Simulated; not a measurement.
Consider a 32-atom cell of Zn(O,S) started in the wurtzite structure, site fractions O 0.500, S 0.500, short-range order 0.00 in the first shell of the mixed sites (0 is random, a negative value favours unlike neighbours), space group P1 at the end. Its start:…

```yaml
crystal:
  lattice:
    - [7.14446, 0.00343, 0.00010]
    - [-3.56926, 6.18438, 0.00201]
    - [0.00017, 0.00387, 11.61693]
  atoms:
    - { symbol: Zn, position: [0.14817, 0.29879, 0.97218] }
    - { symbol: Zn, position: [0.16382, 0.33449, 0.53120] }
    - { symbol: Zn, position: [0.15034, 0.85177, 0.97461] }
    - { symbol: Zn, position: [0.13159, 0.81211, 0.49634] }
    - { symbol: Zn, position: [0.66729, 0.33228, 0.96837] }
    - { symbol: Zn, position: [0.68673, 0.36951, 0.52854] }
    - { symbol: Zn, position: [0.70377, 0.85202, 0.00189] }
    - { symbol: Zn, position: [0.68487, 0.81751, 0.52464] }
    - { symbol: Zn, position: [0.33778, 0.16962, 0.25058] }
    - { symbol: Zn, position: [0.35110, 0.19924, 0.75277] }
    - { symbol: Zn, position: [0.36563, 0.68164, 0.23435] }
    - { symbol: Zn, position: [0.35318, 0.65230, 0.73880] }
    - { symbol: Zn, position: [0.81488, 0.13438, 0.24442] }
    - { symbol: Zn, position: [0.82936, 0.16043, 0.75208] }
    - { symbol: Zn, position: [0.81138, 0.67851, 0.26501] }
    - { symbol: Zn, position: [0.79940, 0.65318, 0.76160] }
    - { symbol: S, position: [0.15930, 0.32897, 0.17209] }
    - { symbol: O, position: [0.16025, 0.32651, 0.70444] }
    - { symbol: S, position: [0.15195, 0.82635, 0.17873] }
    - { symbol: S, position: [0.16083, 0.83227, 0.69626] }
    - { symbol: S, position: [0.67608, 0.34255, 0.17179] }
    - { symbol: O, position: [0.67203, 0.33859, 0.70449] }
    - { symbol: O, position: [0.67599, 0.83231, 0.17984] }
    - { symbol: O, position: [0.67634, 0.83627, 0.69723] }
    - { symbol: S, position: [0.34203, 0.17409, 0.45199] }
    - { symbol: O, position: [0.33858, 0.17180, 0.92370] }
    - { symbol: S, position: [0.34273, 0.66707, 0.44002] }
    - { symbol: S, position: [0.34479, 0.67329, 0.93614] }
    - { symbol: S, position: [0.82641, 0.16345, 0.45021] }
    - { symbol: O, position: [0.82677, 0.15891, 0.92460] }
    - { symbol: O, position: [0.82125, 0.66251, 0.44688] }
    - { symbol: O, position: [0.82539, 0.66728, 0.93221] }
```

The mixing enthalpy is taken against the end members in the wurtzite type (which need not be the stable form of ZnS), relaxed in the same cell and mesh.

Computed with PBE (plane waves to 420 eV, PAW). Scalar-relativistic, without spin–orbit coupling; PBE gaps are too small against experiment. Its k-point mesh 4×4×2, Fermi–Dirac width 0.01 eV.

```tsv
end member	weight	volume per atom (Å³)	PBE gap (eV)
ZnO	0.500	12.33	0.74
ZnS	0.500	20.18	2.08
```

### Question
Predict the alloy's volume, bond lengths, mixing enthalpy and gap.

### Answer
```
Quantity                                                                                               Result
----------------------------------------------------------  -------------------------------------------------
volume per atom                                                                                      15.93 Å³
O–Zn bonds                                                       2.066 Å on average, from 1.996 to 2.196 (32)
S–Zn bonds                                                       2.312 Å on average, from 2.251 to 2.367 (32)
mixing enthalpy per site of the mixed sublattice                                                      196 meV
departure of the mean lattice parameter from Vegard's line  under 0.15 %, inside the noise of the relaxations
PBE gap over the mesh and listed points off it                                                        0.40 eV
gap bowing from this cell (PBE)                                                                        4.1 eV
```
